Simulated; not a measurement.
## AlAs in the wurtzite structure (space group P6_3mc, No. 186; a model cell, its experimental status unchecked)

AlAs is modelled in the hexagonal space group P6₃mc (No. 186), the wurtzite structure, Pearson symbol hP4. Cell: a = b = 4.003 Å, c = 6.581 Å, α = β = 90.00°, γ = 120.00°. Al on 2b has 4 As at 2.454–2.464 Å (tetrahedral). As on 2b sees 4 Al at 2.454–2.464 Å (tetrahedral). (Neighbours: up to the widest gap in distance over summed covalent radii, below 1.35, at either atom; cation-cation and far metal-metal contacts left out.)

Level of theory: PBEsol, PAW, cutoff 420 eV, scalar-relativistic without spin-orbit coupling, earlier PAW set. Γ-centred 10×10×5 mesh, Fermi–Dirac width 0.05 eV.

```yaml
volume_per_atom: 22.83 Å³
density: 3.71 g/cm³
band_gap: 1.64 eV, indirect, Γ → L–M (20 % along)
total_energy: -2669.221 eV/atom (σ→0; compares only within this code and set-up)
```

No phonon test of stability was made. This is not the structure that AlAs has at room temperature and ambient pressure.
